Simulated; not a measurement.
The parent structure is GaN in the zinc blende structure (space group F-43m, No. 216; a = 4.549 Å). Axes: x, y, z lie along the cube axes.

Structures relaxed with PBE/PAW, no SOC, earlier PAW set.

Base:

Simulated powder pattern, Cu Kα1, λ = 1.54056 Å (kinematic, ideal powder, no thermal factors, no anomalous dispersion; the 8 strongest lines at most, above 2 %, up to 2θ = 90°):

```tsv
2θ (°)	I/Imax (%)	hkl
34.11	100	(111)
39.59	33	(200)
57.23	42	(220)
68.34	37	(311)
71.83	7.8	(222)
85.27	6.1	(400)
```

It is then changed as follows: uniaxial stress, 1 GPa tension along z, with the cell and atoms free to relax against it.

Problem. How do the reflections move or split?

Solution. 
Simulated powder pattern, Cu Kα1, λ = 1.54056 Å (kinematic, ideal powder, no thermal factors, no anomalous dispersion; the 8 strongest lines at most, above 2 %, up to 2θ = 90°):

| 2θ (°) | I/Imax (%) | hkl |
|---|---|---|
| 34.09 | 100 | (111) |
| 39.35 | 11 | (020) |
| 39.68 | 22 | (200) |
| 57.11 | 28 | (220) |
| 57.36 | 14 | (202) |
| 67.99 | 12 | (131) |
| 68.44 | 24 | (311) |
| 71.78 | 7.8 | (222) |

The indices refer to the base's conventional cell; one index is shown for lines that coincide. The space group is now I-4m2 (No. 119).

Load acts through the strain it causes; cell and atoms are relaxed under it. Stability under load was not tested beyond the relaxation. This is not the structure that GaN has at room temperature and ambient pressure.
